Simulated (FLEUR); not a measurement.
A self-consistent single point of Ta₂Co (I4/mcm, 6 atoms in the cell) with FLEUR.

Level of theory: FLEUR with PBEsol, all-electron FLAPW (FLEUR), scalar-relativistic valence.

The change in words: lattice scaled by 0.98. Reference geometry:
```
CELL_PARAMETERS angstrom
     -3.04214     3.04214     2.48276
      3.04214    -3.04214     2.48276
      3.04214     3.04214    -2.48276
ATOMIC_POSITIONS crystal
  Ta 0.16135 0.66135 0.82270
  Ta 0.83865 0.33865 0.17730
  Ta 0.66135 0.83865 0.50000
  Ta 0.33865 0.16135 0.50000
  Co 0.75000 0.75000 0.00000
  Co 0.25000 0.25000 0.00000
```

Reference input (self-consistent single point, DFT, PBEsol, all-electron FLAPW (FLEUR), scalar-relativistic valence): Kmax = 4.2 1/bohr; GmaxXC = 16.8 1/bohr; xcFunctional = PBEs; jspins = 1; l_soc = F; mode = hist; fermiSmearingEnergy = 0.00367493 Htr; mesh (inpgen div1-3) = 6 6 6; inpgen gamma flag = true; Gmax = 16.8 1/bohr; numbands = 0; maxIterBroyd = 15. This run's input differs from it in these lines:

```diff
@@ -3,5 +3,5 @@
 &input film=f /
--5.7488114328 5.7488114328 4.6917364332
-5.7488114328 -5.7488114328 4.6917364332
-5.7488114328 5.7488114328 -4.6917364332
+-5.6338348262 5.6338348262 4.5979020825
+5.6338348262 -5.6338348262 4.5979020825
+5.6338348262 5.6338348262 -4.5979020825
 1.0
@@ -48,5 +48,5 @@
          <bravaisMatrix>
-            <row-1>   -5.7488114328000002     5.7488114328000002     4.6917364332000000</row-1>
-            <row-2>    5.7488114328000002    -5.7488114328000002     4.6917364332000000</row-2>
-            <row-3>    5.7488114328000002     5.7488114328000002    -4.6917364332000000</row-3>
+            <row-1>   -5.6338348262000002     5.6338348262000002     4.5979020825000001</row-1>
+            <row-2>    5.6338348262000002    -5.6338348262000002     4.5979020825000001</row-2>
+            <row-3>    5.6338348262000002     5.6338348262000002    -4.5979020825000001</row-3>
          </bravaisMatrix>
```

Output (repeated stretches shortened):

```
 Iteration:     1   Distance:      23.28080753 me/bohr^3
 Iteration:     2   Distance:      13.41203368 me/bohr^3
 Iteration:     3   Distance:      12.20205869 me/bohr^3
 Iteration:     4   Distance:      11.53616199 me/bohr^3
 Iteration:     5   Distance:       7.32783163 me/bohr^3
   [... 13 lines left out ...]
 Iteration:    19   Distance:       0.00008710 me/bohr^3
 Iteration:    20   Distance:       0.00003362 me/bohr^3
 Iteration:    21   Distance:       0.00002061 me/bohr^3
 Iteration:    22   Distance:       0.00000684 me/bohr^3
 Reset of history
 Run finished successfully
 Stop message:
   Structural relaxation: new displacements generated

[file out, last iteration]
             iter=     23
[...]
          total density-effective poten   -1.1273165341E+05
          total charge density-energy d   -1.3689439175E+03
 Updated energy parameters for spin:           1
[...]
 fermi energy and band-weighting factors:
   [... 11 lines left out ...]

[...]
FERMIE:
          first approx. to ef    (T=0)  :   0.570908 htr   (energy of the highest occ. eigenvalue)
          number of occ. states  (T=0)  :       2072
          first approx. to seigv (T=0)  : -39.255584 htr
          sum of weights of occ. states :  69.023148
          sum of semicore charge        :   0.000000 e
FERHIS:  Fermi-Energy by histogram:
          bandgap                     :   0.000000 htr
   [... lines left out ...]
          charge neutrality (T=0)     :   0.046296    (zero if the highest occ. eigenvalue is "entirely" occupied)
     EF_NEWTON:  Adjust Fermi-Energy by Newton-Method.
 Direct bandgap for spin            1 :    5.0060686476937066E-003  Htr
 ---->    free energy=                    -65270.4880777900 htr
   [... lines left out ...]
      extrapolation for T->0
 ---->    total electron energy=          -65270.4851226191 htr
 ***** TOTAL FORCES ON ATOMS *****
 TOTAL FORCE FOR ATOM TYPE=  1  X= -3.816   Y=  1.818   Z=  0.000
                       FX_TOT=-0.002557 FY_TOT=-0.002557 FZ_TOT= 0.000000
 TOTAL FORCE FOR ATOM TYPE=  2  X=  0.000   Y=  0.000   Z= -2.299
                       FX_TOT= 0.000000 FY_TOT= 0.000000 FZ_TOT= 0.000000
```

The run converged in 22 iterations. FLEUR gives forces in its relaxation mode, with a further iteration, so its stop message speaks of a relaxation. Against the reference run the free energy rises by 24.8 meV/atom and the largest force goes from 0.017 to 0.186 eV/Å.

The starting cell comes from a database of computed structures (which also holds hypothetical and non-ambient phases and stackings), without a prior relaxation at this level. For this run, on top of that: lattice scaled by 0.98. Spin-orbit coupling is off. Spin polarisation is off. Values depend on the basis (sphere radii, cutoffs, local orbitals), which need not be converged. The log's line on a gap gives a spacing of levels on this mesh, which the program prints for metals too.

Cost on one core of a shared machine: roughly 4 min.
